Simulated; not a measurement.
# A computed series for ZnTe: response to strain

Take ZnTe in the zinc blende structure (space group F-43m, No. 216) as the base.

```
CELL_PARAMETERS angstrom
      0.00000     3.05735     3.05735
      3.05735     0.00000     3.05735
      3.05735     3.05735     0.00000
ATOMIC_POSITIONS crystal
  Te 0.75000 0.75000 0.75000
  Zn 0.00000 0.00000 0.00000
```

Cartesian axes are those of the cell as printed.

Strains are applied to the cell and any free atomic positions relax; under biaxial strain the out-of-plane vector relaxes too.

Computed with DFT with r2SCAN, PAW potentials and a 500 eV plane-wave cutoff, no spin-orbit coupling, earlier PAW set.

Notes on the quantities. electron mass: principal values; pressure: mean of the normal stresses, compression positive.

```json
[
 {"variant": "base", "electron mass": "0.11 mₑ (at Γ)", "pressure": "0.01 GPa", "volume per atom": "28.58 Å³"},
 {"variant": "biaxial strain −0.34 %, plane normal [001], relaxed out of plane", "electron mass": "0.11 mₑ (at Γ)", "pressure": "…", "volume per atom": "…"},
 {"variant": "biaxial strain −1.76 %, plane normal [110], relaxed out of plane", "electron mass": "0.10, 0.12, 0.13 mₑ (at Γ)", "pressure": "1.19 GPa", "volume per atom": "27.94 Å³"},
 {"variant": "biaxial strain −0.67 %, plane normal [111], relaxed out of plane", "electron mass": "0.11, 0.11, 0.11 mₑ (at Γ)", "pressure": "0.49 GPa", "volume per atom": "28.31 Å³"},
 {"variant": "biaxial strain +1.35 %, plane normal [111], relaxed out of plane", "electron mass": "0.10, 0.10, 0.11 mₑ (at Γ)", "pressure": "-0.91 GPa", "volume per atom": "29.14 Å³"},
 {"variant": "isotropic strain −1.97 %", "electron mass": "0.12 mₑ (at Γ)", "pressure": "3.40 GPa", "volume per atom": "26.92 Å³"},
 {"variant": "uniaxial strain ε_yy = −5.43 %", "electron mass": "0.12 mₑ (at Γ)", "pressure": "3.10 GPa", "volume per atom": "27.03 Å³"},
 {"variant": "uniaxial strain ε_yy = +1.59 %", "electron mass": "0.11 mₑ (at Γ)", "pressure": "-0.75 GPa", "volume per atom": "29.03 Å³"},
 {"variant": "uniaxial strain ε_zz = +4.85 %", "electron mass": "0.10 mₑ (at Γ)", "pressure": "-2.13 GPa", "volume per atom": "29.96 Å³"},
 {"variant": "tensor shear ε_yz = +1.95 %", "electron mass": "0.100, 0.11, 0.12 mₑ (at Γ)", "pressure": "0.03 GPa", "volume per atom": "28.57 Å³"}
]
```

Problem. What belongs in the blanks?

Solution. 
- biaxial strain −0.34 %, plane normal [001], relaxed out of plane, pressure: 0.16 GPa
- biaxial strain −0.34 %, plane normal [001], relaxed out of plane, volume per atom: 28.49 Å³

Spin-orbit coupling, missing from the scalar runs, can matter with Te. The levels and masses belong to the bands next to the band gap. Effective masses come from finite differences of ±0.01 Å⁻¹. Stability against distortions was not tested.
